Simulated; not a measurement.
Here is the system:

```
CELL_PARAMETERS angstrom
      4.41873     0.00000     0.00000
      2.20937     3.82674     0.00000
      2.20937    -1.27558     3.79067
ATOMIC_POSITIONS crystal
  Sn 0.00000 0.00000 0.00000
  Te 0.00000 0.50000 0.50000
```

No spin polarisation.

Method: PBE, scalar-relativistic without spin-orbit coupling. Settings: 13×13×13 k-points, 0.05 eV Fermi–Dirac smearing.

**Question.** What is the computed space group?

**Answer.** R-3m (No. 166).

**Question.** Estimate the pressure (mean of the normal stresses, compression positive).

**Answer.** 1.1 GPa.

**Question.** Predict the band gap.

**Answer.** Zero.

Spin-orbit coupling, missing from the scalar runs, can matter with Te. The cells carry an imposed strain or load. Stability against distortions was not tested. All final runs are without spin polarisation. The cell was made from SnTe in the rock salt structure (space group Fm-3m, No. 225) by this change: biaxial strain −2.50 %, plane normal [111], relaxed out of plane. The zero or small gap of SnTe can change with the level of theory.
